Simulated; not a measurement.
SrZn₂As₂ (P-3m1, No. 164, 5 atoms in the cell; start mp-7770), treated with LDA (plane waves, PAW).

Numerical settings: plane-wave cutoff 520 eV, 12×12×6 k mesh (along the axes of the cell as run), Fermi–Dirac smearing 0.01 eV, scalar-relativistic PAW data made under PBE.

Cell (relaxed with PBEsol):

```cif
data_As2SrZn2
_chemical_formula_sum 'Sr1 Zn2 As2'
_space_group_name_H-M_alt 'P 1'
_space_group_IT_number 1
_cell_length_a 4.18213
_cell_length_b 4.18213
_cell_length_c 7.18519
_cell_angle_alpha 90.000
_cell_angle_beta 90.000
_cell_angle_gamma 120.000
loop_
_space_group_symop_operation_xyz
  'x, y, z'
loop_
_atom_site_label
_atom_site_type_symbol
_atom_site_fract_x
_atom_site_fract_y
_atom_site_fract_z
_atom_site_occupancy
Sr1 Sr 0.00000 0.00000 0.00000 1
Zn1 Zn 0.66667 0.33333 0.37080 1
Zn2 Zn 0.33333 0.66667 0.62920 1
As1 As 0.66667 0.33333 0.72967 1
As2 As 0.33333 0.66667 0.27033 1
```

Give the computed band gap.


band gap: 0.23 eV

Note: cell and atoms aren't relaxed at this level (largest force component 0.09 eV/Å, pressure -2.4 GPa).

Spin–orbit coupling is not included.

Computed values are for the static lattice.

A start named mp-… is a Materials Project structure, which need not be a measured phase.
